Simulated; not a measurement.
NH3 on the 1x1 (0001) surface of hcp Ru, one in a 2x2 cell, energies for each (25.7 Å²). Energies are against NH3(g), without zero-point or thermal terms; each row is named by its start.

Method: PBE (plane waves to 420 eV, PAW).

Set-up: 20 atoms, 6.3 Å thick at the start under the adsorbate (thin: gaps and levels are the slab's own); mesh 6x6x1; 0.1 eV smearing; dipole correction on; 8 atoms held, the rest relaxed; each run with such symmetry as its start has; no spin, no spin-orbit, no U, no dispersion correction.

A negative adsorption energy means that the adsorbate is more stable on the surface than in its reference. Starts that drift may end in the same place. Heights count from the host atoms within 0.3 Å of the top one.

```csv
starting site,E_ads (eV),height (Å),nearest host atom (Å),bonded to,Δ work function (eV),lateral drift (Å)
top Ru,-0.74,2.27,Ru 2.22,Ru,-2.34,0.0
hollow Ru-Ru-Ru,-0.12,?,Ru 2.90,none within bonding distance,-2.22,0.0
hollow Ru-Ru-Ru over Ru at depth 2.1 Å,-0.06,?,Ru 3.06,none within bonding distance,-2.15,0.0
bridge Ru-Ru (span 2.7 Å),-0.74,2.27,Ru 2.22,Ru,-2.33,1.4
```

Task: What belongs in the gaps?

Result: 
- hollow Ru-Ru-Ru, height (Å): 2.43
- hollow Ru-Ru-Ru over Ru at depth 2.1 Å, height (Å): 2.63
